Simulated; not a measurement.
We look at the energy of cell A over Al2O3 (corundum) and H2 (gas). Reaction: 24 Al2O3 (corundum) + 1/2 H2 (gas) → cell A. The sign is products less reactants. The value is per atom of the right-hand side.

Cell A: a cell of composition Al48HO72, 3.85 g/cm³, strained in plane, with a, b and their angle held at those of Al2O3 (corundum, R-3c); spin state with PBE: no moments, though the number of electrons is odd, so the unpaired electron is shared evenly between both spins and a spin-polarised state may lie lower; k-point mesh 3×3×2.
```yaml
crystal:
  lattice:
    - [9.61749, 0.00000, -0.00799]
    - [-4.80874, 8.32898, 0.01320]
    - [-0.01090, 0.01451, 13.18787]
  atoms:
    - { symbol: Al, position: [0.99985, 0.99918, 0.14718] }
    - { symbol: Al, position: [0.33309, 0.16577, 0.18512] }
    - { symbol: Al, position: [0.16604, 0.33309, 0.01913] }
    - { symbol: Al, position: [0.16584, 0.33222, 0.31386] }
    - { symbol: Al, position: [0.32437, 0.15014, 0.47577] }
    - { symbol: Al, position: [0.16736, 0.33349, 0.51983] }
    - { symbol: Al, position: [0.99769, 0.99801, 0.35024] }
    - { symbol: Al, position: [0.99822, 0.99901, 0.64813] }
    - { symbol: Al, position: [0.16614, 0.33380, 0.81519] }
    - { symbol: Al, position: [0.99936, 0.99994, 0.85272] }
    - { symbol: Al, position: [0.32554, 0.16284, 0.68885] }
    - { symbol: Al, position: [0.33264, 0.16600, 0.98151] }
    - { symbol: O, position: [0.34654, 0.99904, 0.25026] }
    - { symbol: O, position: [0.48615, 0.16602, 0.08333] }
    - { symbol: O, position: [0.99985, 0.34594, 0.24989] }
    - { symbol: O, position: [0.33279, 0.31909, 0.08321] }
    - { symbol: O, position: [0.15340, 0.15232, 0.25042] }
    - { symbol: O, position: [0.18005, 0.01307, 0.08328] }
    - { symbol: O, position: [0.18328, 0.16652, 0.58350] }
    - { symbol: O, position: [0.32568, 0.33203, 0.41974] }
    - { symbol: O, position: [0.33383, 0.01614, 0.58201] }
    - { symbol: O, position: [0.16834, 0.48488, 0.41704] }
    - { symbol: O, position: [0.49869, 0.33962, 0.57799] }
    - { symbol: O, position: [0.01609, 0.17937, 0.41679] }
    - { symbol: O, position: [0.01323, 0.33329, 0.91675] }
    - { symbol: O, position: [0.15022, 0.99779, 0.75086] }
    - { symbol: O, position: [0.16642, 0.18026, 0.91649] }
    - { symbol: O, position: [0.00040, 0.15348, 0.74973] }
    - { symbol: O, position: [0.31916, 0.48663, 0.91759] }
    - { symbol: O, position: [0.34806, 0.34847, 0.75030] }
    - { symbol: Al, position: [0.99972, 0.49930, 0.14746] }
    - { symbol: Al, position: [0.33329, 0.66596, 0.18538] }
    - { symbol: Al, position: [0.16638, 0.83308, 0.01915] }
    - { symbol: Al, position: [0.16568, 0.83094, 0.31354] }
    - { symbol: Al, position: [0.33483, 0.66622, 0.48127] }
    - { symbol: Al, position: [0.16476, 0.82837, 0.51877] }
    - { symbol: Al, position: [0.00135, 0.49926, 0.35144] }
    - { symbol: Al, position: [0.00022, 0.49932, 0.64885] }
    - { symbol: Al, position: [0.16588, 0.83250, 0.81585] }
    - { symbol: Al, position: [0.99959, 0.50006, 0.85265] }
    - { symbol: Al, position: [0.33172, 0.66923, 0.68600] }
    - { symbol: Al, position: [0.33312, 0.66720, 0.98173] }
    - { symbol: O, position: [0.34687, 0.49876, 0.25028] }
    - { symbol: O, position: [0.48614, 0.66649, 0.08345] }
    - { symbol: O, position: [0.99927, 0.84550, 0.24931] }
    - { symbol: O, position: [0.33295, 0.81932, 0.08351] }
    - { symbol: O, position: [0.15314, 0.65176, 0.25012] }
    - { symbol: O, position: [0.17998, 0.51325, 0.08359] }
    - { symbol: O, position: [0.18050, 0.66568, 0.58396] }
    - { symbol: O, position: [0.31955, 0.83239, 0.41698] }
    - { symbol: O, position: [0.33550, 0.51420, 0.58478] }
    - { symbol: O, position: [0.16125, 0.97935, 0.41477] }
    - { symbol: O, position: [0.48658, 0.82052, 0.58350] }
    - { symbol: O, position: [0.01335, 0.67764, 0.41681] }
    - { symbol: O, position: [0.01321, 0.83319, 0.91705] }
    - { symbol: O, position: [0.15311, 0.50075, 0.75053] }
    - { symbol: O, position: [0.16654, 0.68041, 0.91684] }
    - { symbol: O, position: [0.00029, 0.65338, 0.75034] }
    - { symbol: O, position: [0.31956, 0.98677, 0.91632] }
    - { symbol: O, position: [0.34659, 0.84936, 0.74974] }
    - { symbol: Al, position: [0.49978, 0.99936, 0.14763] }
    - { symbol: Al, position: [0.83329, 0.16597, 0.18487] }
    - { symbol: Al, position: [0.66642, 0.33285, 0.01882] }
    - { symbol: Al, position: [0.66685, 0.33237, 0.31200] }
    - { symbol: Al, position: [0.83552, 0.16431, 0.48094] }
    - { symbol: Al, position: [0.67847, 0.33473, 0.51442] }
    - { symbol: Al, position: [0.50029, 0.99852, 0.35156] }
    - { symbol: Al, position: [0.50072, 0.00176, 0.64745] }
    - { symbol: Al, position: [0.66670, 0.33432, 0.81459] }
    - { symbol: Al, position: [0.49959, 0.00029, 0.85230] }
    - { symbol: Al, position: [0.83367, 0.16745, 0.68569] }
    - { symbol: Al, position: [0.83287, 0.16674, 0.98112] }
    - { symbol: O, position: [0.84676, 0.99932, 0.24988] }
    - { symbol: O, position: [0.98609, 0.16610, 0.08334] }
    - { symbol: O, position: [0.50030, 0.34651, 0.24927] }
    - { symbol: O, position: [0.83315, 0.31922, 0.08309] }
    - { symbol: O, position: [0.65311, 0.15206, 0.24965] }
    - { symbol: O, position: [0.68014, 0.01334, 0.08329] }
    - { symbol: O, position: [0.68135, 0.16755, 0.58284] }
    - { symbol: O, position: [0.82176, 0.33146, 0.41567] }
    - { symbol: O, position: [0.83363, 0.01368, 0.58299] }
    - { symbol: O, position: [0.66920, 0.48672, 0.41545] }
    - { symbol: O, position: [0.98711, 0.31952, 0.58351] }
    - { symbol: O, position: [0.51403, 0.17936, 0.41690] }
    - { symbol: O, position: [0.51338, 0.33304, 0.91724] }
    - { symbol: O, position: [0.65270, 0.00152, 0.74995] }
    - { symbol: O, position: [0.66613, 0.18048, 0.91604] }
    - { symbol: O, position: [0.49966, 0.15728, 0.74690] }
    - { symbol: O, position: [0.81952, 0.48652, 0.91668] }
    - { symbol: O, position: [0.84682, 0.34744, 0.74990] }
    - { symbol: Al, position: [0.49977, 0.49921, 0.14651] }
    - { symbol: Al, position: [0.83323, 0.66603, 0.18490] }
    - { symbol: Al, position: [0.66657, 0.83347, 0.01938] }
    - { symbol: Al, position: [0.66645, 0.83269, 0.31432] }
    - { symbol: Al, position: [0.83418, 0.66730, 0.48116] }
    - { symbol: Al, position: [0.66658, 0.83331, 0.51856] }
    - { symbol: Al, position: [0.50208, 0.50124, 0.34882] }
    - { symbol: Al, position: [0.50399, 0.51356, 0.65799] }
    - { symbol: Al, position: [0.66751, 0.83588, 0.81587] }
    - { symbol: Al, position: [0.49999, 0.50051, 0.85695] }
    - { symbol: Al, position: [0.83526, 0.66807, 0.68580] }
    - { symbol: Al, position: [0.83362, 0.66663, 0.98153] }
    - { symbol: O, position: [0.84742, 0.49929, 0.24937] }
    - { symbol: O, position: [0.98637, 0.66625, 0.08325] }
    - { symbol: O, position: [0.49983, 0.84613, 0.25001] }
    - { symbol: O, position: [0.83325, 0.81954, 0.08330] }
    - { symbol: O, position: [0.65317, 0.65290, 0.24941] }
    - { symbol: O, position: [0.68034, 0.51331, 0.08309] }
    - { symbol: O, position: [0.68139, 0.66898, 0.58488] }
    - { symbol: O, position: [0.81958, 0.83260, 0.41649] }
    - { symbol: O, position: [0.83540, 0.51430, 0.58297] }
    - { symbol: O, position: [0.66734, 0.98578, 0.41650] }
    - { symbol: O, position: [0.98709, 0.81983, 0.58339] }
    - { symbol: O, position: [0.51414, 0.67936, 0.41652] }
    - { symbol: O, position: [0.51349, 0.83415, 0.91709] }
    - { symbol: O, position: [0.65396, 0.50321, 0.75137] }
    - { symbol: O, position: [0.66690, 0.68128, 0.91773] }
    - { symbol: O, position: [0.49887, 0.65652, 0.75266] }
    - { symbol: O, position: [0.81956, 0.98692, 0.91668] }
    - { symbol: O, position: [0.84631, 0.84744, 0.75031] }
    - { symbol: H, position: [0.46939, 0.38889, 0.51950] }
```

Reference: Al2O3 (corundum, R-3c), 40 atoms in the cell, the relaxed perfect crystal repeated, atoms not moved again, k-point mesh 3×3×5 on the run's own vectors.

Reference: an isolated H2 molecule (singlet) in a box of 11 × 11 × 13 Å.

Plane-wave PAW calculations with the program, its default PAW set, cutoff 420 eV, 500 eV for r2SCAN. The structures are at rest with PBE, within the held lattices; other levels are single points on them. Neutral cells; Fermi-Dirac smearing of at most 0.05 eV in the solids, energies taken to zero width. The lattices are those relaxed with PBE or held as stated, so at other levels the solids can be strained, which adds to the spread. Larger cells are relaxed from a start prepared with the learned potential CHGNet, on a coarser mesh till forces fall under 0.03 eV/Å, which some starts already meet. A dispersion term (D3(BJ), or D4 for r2SCAN) was computed beside these levels and is taken off wherever the name lacks it. Static lattices, no vibrational contributions. The structures are the rest points that the relaxations reached, not proven lowest. Values are for these cell sizes.

Problem. Give the value at the level PBE.

Solution. 40 meV/atom, for 24 Al2O3 (corundum) + 1/2 H2 (gas) → cell A.

Problem. What do the other levels give, and how wide is the spread?

Solution. 
| Method | value (meV/atom) | less PBE |
|---|---|---|
| r2SCAN | 46 | 6 |

The levels shown span 6 meV/atom. This is averaged over the whole cell, which holds a single added H, so per H atom the two levels differ by far more.
